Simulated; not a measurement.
# Rock-salt LaN

Method: PBE0+SOC (PAW).

Settings: plane-wave cutoff 460 eV, 8×8×8 k mesh, Fermi–Dirac smearing 0.01 eV, PAW data made under PBE.

Cell (measured lattice):

```
LaN
1.0
    0.00000     2.65250     2.65250
    2.65250     0.00000     2.65250
    2.65250     2.65250     0.00000
La N
1 1
Direct
  0.00000   0.00000   0.00000
  0.50000   0.50000   0.50000
```

```
Item                                    Result
--------  ------------------------------------
band gap  1.32 eV (on the SCF k mesh) (direct)
Γ–Γ gap                                4.73 eV
```

Note: cell and atoms aren't relaxed at this level (pressure -1.2 GPa).

Computed values are for the static lattice.

The program is a quantum-chemistry and plane-wave code.
